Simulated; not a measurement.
## How far PBE-D3(BJ) and r2SCAN+rVV10 part for TaS2, pressure 60 GPa

The reference is TaS$_{2}$ in the CdI2 type structure (space group P-3m1, No. 164; a = 3.3288 Å, c = 5.7855 Å; layered, stacked along the Cartesian z axis).

(Cell as relaxed with PBE-D3(BJ).)

Levels (PAW): PBE-D3(BJ) (420 eV, no spin-orbit coupling); r2SCAN+rVV10 (500 eV, without spin-orbit coupling).

Each level relaxes its own structure.

| base | PBE-D3(BJ) | r2SCAN+rVV10 |
|---|---|---|
| volume per atom | 18.51 Å³ | 19.48 Å³ |
| lattice parameter a | 3.329 Å | 3.366 Å |
| band gap | zero | zero |

It is then changed as follows: cell and atoms relaxed at a pressure of 60 GPa.

| quantity | PBE-D3(BJ) | r2SCAN+rVV10 |
|---|---|---|
| volume per atom | 12.52 Å³ | 12.91 Å³ |
| c/a ratio | 1.675 | 1.658 |

PBE-D3(BJ)'s volume per atom lies 0.383 Å³ below r2SCAN+rVV10's (3.0 %); PBE-D3(BJ)'s c/a ratio lies 0.017 above r2SCAN+rVV10's. Neither level is exact; r2SCAN+rVV10 is the comparison here, not a measurement.

Load acts through the strain it causes; cell and atoms are relaxed under it. The three-atom cell is the undistorted 1T structure: it cannot hold the charge-density wave that 1T-TaS2 forms at ambient pressure, which makes it insulating at low temperature, so the zero gap belongs to the undistorted cell. Whether these cells are dynamically stable was not tested. No other phases were tried under pressure. The final runs are not spin-polarised. An odd electron count without spin: TaS2.
